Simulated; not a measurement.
Start of a relaxation of (GaP)7/(InP)7 zinc blende (110) superlattice on GaP:

```xyz
28
Lattice="3.8939 0.0000 0.0000 0.0000 5.5049 0.0000 0.0000 0.0000 29.1494" Properties=species:S:1:pos:R:3 pbc="T T T"
Ga     0.0000     0.0000     0.0000
P      1.9469     1.3762     0.0000
Ga     1.9469     2.7525     1.9469
P      0.0000     4.1287     1.9469
Ga     0.0000     0.0000     3.8939
P      1.9469     1.3762     3.8939
Ga     1.9469     2.7525     5.8408
P      0.0000     4.1287     5.8408
Ga     0.0000     0.0000     7.7878
P      1.9469     1.3762     7.7878
Ga     1.9469     2.7525     9.7347
P      0.0000     4.1287     9.7347
Ga     0.0000     0.0000    11.6817
P      1.9469     1.3762    11.6817
In     1.9469     2.7525    13.7638
P      0.0000     4.1287    13.7638
In     0.0000     0.0000    15.9810
P      1.9469     1.3762    15.9810
In     1.9469     2.7525    18.1983
P      0.0000     4.1287    18.1983
In     0.0000     0.0000    20.4155
P      1.9469     1.3762    20.4155
In     1.9469     2.7525    22.6328
P      0.0000     4.1287    22.6328
In     0.0000     0.0000    24.8500
P      1.9469     1.3762    24.8500
In     1.9469     2.7525    27.0673
P      0.0000     4.1287    27.0673
```

Computed with PBE (plane waves to 420 eV, PAW). No spin–orbit coupling. Its k-point mesh 6×5×1, Fermi–Dirac width 0.01 eV.

Held fixed: cell quantities a, b, angles; free forces relaxed under 0.02 eV/Å.

### Question
What does it relax into, and how much energy is released?

### Answer
The energy falls by 1.042 eV, and the end has space group Pmm2, which the start had and the run cannot lower.

```xyz
28
Lattice="3.8939 0.0000 0.0000 0.0000 5.5049 0.0000 0.0000 0.0000 29.2939" Properties=species:S:1:pos:R:3 pbc="T T T"
Ga     0.0000    -0.0438     0.0412
P      1.9469     1.2972     0.0735
Ga     1.9469     2.6951     1.9899
P      0.0000     4.0604     1.9710
Ga     0.0000    -0.0628     3.9198
P      1.9469     1.3115     3.9274
Ga     1.9469     2.6887     5.8698
P      0.0000     4.0647     5.8698
Ga     0.0000    -0.0628     7.8198
P      1.9469     1.3115     7.8122
Ga     1.9469     2.6951     9.7496
P      0.0000     4.0604     9.7686
Ga     0.0000    -0.0438    11.6984
P      1.9469     1.2972    11.6661
In     1.9469     2.7111    13.7873
P      0.0000     4.2765    13.7511
In     0.0000    -0.0242    16.0089
P      1.9469     1.5280    16.0382
In     1.9469     2.7374    18.2783
P      0.0000     4.2847    18.2649
In     0.0000    -0.0209    20.5167
P      1.9469     1.5266    20.5167
In     1.9469     2.7374    22.7551
P      0.0000     4.2847    22.7685
In     0.0000    -0.0242    25.0245
P      1.9469     1.5280    24.9952
In     1.9469     2.7111    27.2461
P      0.0000     4.2765    27.2823
```
